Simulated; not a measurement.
Consider AlPt$_{3}$ (space group P4/mbm, No. 127; a = 5.448 Å, c = 7.848 Å; a cell from a computed database, its experimental status unchecked). Axes: x, y, z lie along a, b, c of the conventional cell.

All numbers come from PBEsol/PAW, no spin-orbit coupling.

Strains are applied to the cell and any free atomic positions relax; under stress the whole cell relaxes.

One change was made to it. Results:

```json
[
 {"quantity": "volume per atom", "base": "14.56 Å³", "after": "14.54 Å³"},
 {"quantity": "energy relative to the base (free energy F)", "base": "0 meV/atom", "after": "+0.2 meV/atom"},
 {"quantity": "band gap", "base": "zero", "after": "zero"}
]
```

Question: What was done to the base?
A) uniaxial stress, 1 GPa compression along x
B) uniaxial strain ε_xx = +5.05 %
C) uniaxial strain ε_yy = +3.51 %
D) uniaxial strain ε_yy = +5.27 %

Answer: A, uniaxial stress, 1 GPa compression along x. For comparison, the energy relative to the base in the other runs: uniaxial strain ε_xx = +5.05 % gives +37 meV/atom; uniaxial strain ε_yy = +3.51 % gives +19 meV/atom; uniaxial strain ε_yy = +5.27 % gives +40 meV/atom.

Without a gap, meshes like the base's 7×7×5 leave anisotropic stresses uncertain by several tenths of a GPa, and small strain energies with them. Beyond what the load breaks, stability against distortions was not tested. All final runs are without spin polarisation.
